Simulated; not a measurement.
## Fault energy of cubic Au on sliding a {111} slip plane along <112>

Cell of 9 layers at fixed height, atoms free along the normal alone. Materials are held in the type named, stable or not.

The numbers are results of PBE (plane waves to 420 eV, PAW), not measurements. Spin–orbit coupling is left out.

```
slide (a/6<112>)  γ (mJ/m²)
----------------  ---------
0.2                      30
0.4                      70
0.5                      75
0.6                      75
0.8                      55
1.25                    105
1.5                     250
1.75                    350
```
